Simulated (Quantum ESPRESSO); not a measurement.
# Quick settings and what they miss: HgBr₂ (Cmc2_1, 6 atoms in the cell)

Self-consistent single point.

```
CELL_PARAMETERS angstrom
      2.35388    -3.41062     0.00000
      2.35388     3.41062     0.00000
      0.00000     0.00000    12.72415
ATOMIC_POSITIONS crystal
  Hg 0.33469 0.66531 0.50016
  Hg 0.66531 0.33469 0.00016
  Br 0.39103 0.60897 0.87286
  Br 0.60897 0.39103 0.37286
  Br 0.94042 0.05958 0.12698
  Br 0.05958 0.94042 0.62698
```

Method of the run: PBEsol, GBRV 1.5 ultrasoft (PBESOL) pseudopotentials (plane waves; Quantum ESPRESSO).

Base settings: ecutwfc = 40 Ry; ecutrho = 200 Ry; occupations = smearing; smearing = fermi-dirac; degauss = 0.0036749 Ry; potentials = {Hg: hg_pbesol_v1.uspp.F.UPF, Br: br_pbesol_v1.4.uspp.F.UPF}; K_POINTS = automatic 5 5 2 0 0 0; conv_thr = 1e-10 Ry; mixing_beta = 0.5.

Tight run (finer mesh or higher cutoff; not a proven limit): ecutwfc: 40 Ry → 56 Ry; ecutrho: 200 Ry → 280 Ry; conv_thr: 1e-10 Ry → 7.3e-11 Ry; K_POINTS: automatic 5 5 2 0 0 0 → automatic 7 7 3 0 0 0. It gave top of the valence band (on the code's own zero) 2.17 eV; gap on the k-point mesh 2.36 eV; pressure -0.47 GPa; largest force (vector length) 0.069 eV/Å.

Quick runs, as changes from the base:
- A: the base itself
- B: ecutwfc: 40 Ry → 28 Ry; ecutrho: 200 Ry → 140 Ry; degauss: 0.0036749 Ry → 0.036749 Ry; conv_thr: 1e-10 Ry → 7.3e-05 Ry; K_POINTS: automatic 5 5 2 0 0 0 → automatic 4 4 4 0 0 0
- C: ecutwfc: 40 Ry → 20 Ry; ecutrho: 200 Ry → 100 Ry; smearing: fermi-dirac → methfessel-paxton; degauss: 0.0036749 Ry → 0.036749 Ry; K_POINTS: automatic 5 5 2 0 0 0 → automatic 2 2 2 0 0 0
- D: ecutwfc: 40 Ry → 20 Ry; ecutrho: 200 Ry → 100 Ry; pseudopotentials: {Hg: hg_pbesol_v1.uspp.F.UPF, Br: br_pbesol_v1.4.uspp.F.UPF} → {Hg: hg_lda_v1.uspp.F.UPF, Br: br_lda_v1.4.uspp.F.UPF}; K_POINTS: automatic 5 5 2 0 0 0 → automatic 4 4 4 0 0 0 [LDA (PZ)]

Energies are extrapolated to zero smearing width, which holds to low order in the width alone (under cold and Methfessel-Paxton smearing the free energy itself is taken).

Dashes: pressure of B, not trusted under this conv_thr with d or f elements; gap of B, no gap found; time of C, D, under 30 s; energy of D, another energy zero.

Gaps are read on each run's own mesh, which may miss the band edges.

† marks runs with another functional, U, potentials or spin treatment: their distance from the tight run is not a convergence error alone.

The count of work is k-points × plane waves × bands × iterations; it is no time. Core times come from one kind of shared machine and are given to one figure; runs under 30 s give none.

The starting cell comes from a database of computed structures (which also holds hypothetical and non-ambient phases and stackings), without a prior relaxation at this level. Its lattice was rescaled by a random factor within 2.5 % of one. Spin-orbit coupling is off.

| run | energy less tight (meV/atom) | pressure less tight (GPa) | largest miss in a force vector (eV/Å) | gap on the mesh less tight (eV) | count of work / tight | core time / tight (rough) |
|---|---|---|---|---|---|---|
| A | 2.2 | 0.04 | 0.000 | 0.000 | 0.36 | 0.4 |
| B | 52.7 | – | 0.190 | – | 0.10 | 0.1 |
| C | 292.2 | -2.55 | 0.100 | -0.014 | 0.038 | – |
| D† | – | -4.03 | 0.155 | -0.130 | 0.097 | – |

Among the runs at the tight run's level, the energy misses run from 2.2 to 292.2 meV/atom.

Left out of this page: 2 runs of the series outside the window shown, repeating another row's setting, or not comparable.
